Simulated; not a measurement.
Starting structure for C on the 1x1 (0001) surface of hcp Ru, one in a 1x1 cell, started at the site 'bridge Ru-Ru (span 2.7 Å)'.

```yaml
crystal:
  lattice:
    - [2.72140, 0.00000, 0.00000]
    - [-1.36070, 2.35680, 0.00000]
    - [0.00000, 0.00000, 25.50000]
  atoms:
    - { symbol: Ru, position: [0.66667, 0.33333, 0.37633] }
    - { symbol: Ru, position: [0.33333, 0.66667, 0.45766] }
    - { symbol: Ru, position: [0.66667, 0.33333, 0.54234] }
    - { symbol: Ru, position: [0.33333, 0.66667, 0.62367] }
    - { symbol: C, position: [0.33333, 0.16667, 0.69504] }
```

The numbers are results of PBE (plane waves to 420 eV, PAW), not measurements.

Model: 5-atom slab, 6.3 Å thick at the start under the adsorbate (thin: gaps and levels are the slab's own), 12x12x1 mesh, Fermi-Dirac 0.1 eV, dipole correction, 2 atoms held, the rest relaxed; symmetry of the start imposed; no spin, no spin-orbit, no U, no dispersion correction. Held atoms (counted from 1): 1, 2.

Problem. Which atoms move most when this structure relaxes, how far, and what energy is gained?

Solution. the energy falls by 1.82 eV. At the end it is bonded to 3 Ru. In PBE it is, or lies within 0.03 eV of, the lowest of the starts that converged. Moves over a fifth of the largest (Å, atoms counted from 1):

| atom | Δx | Δy | Δz |
|---|---|---|---|
| C5 | 0.68 | 0.39 | -0.48 |
| Ru4 | 0.00 | 0.00 | 0.21 |

Path of the relaxation:

```json
[
 {"step": "1", "E − E_final (eV)": "1.822", "largest force component (eV/Å)": "3.760"},
 {"step": "2", "E − E_final (eV)": "0.936", "largest force component (eV/Å)": "2.477"},
 {"step": "3", "E − E_final (eV)": "0.619", "largest force component (eV/Å)": "1.767"},
 {"step": "4", "E − E_final (eV)": "0.230", "largest force component (eV/Å)": "0.798"},
 {"step": "6", "E − E_final (eV)": "0.019", "largest force component (eV/Å)": "0.228"},
 {"step": "7", "E − E_final (eV)": "0.001", "largest force component (eV/Å)": "0.020"},
 {"step": "8", "E − E_final (eV)": "0.001", "largest force component (eV/Å)": "0.020"},
 {"step": "9", "E − E_final (eV)": "0.000", "largest force component (eV/Å)": "0.005"}
]
```
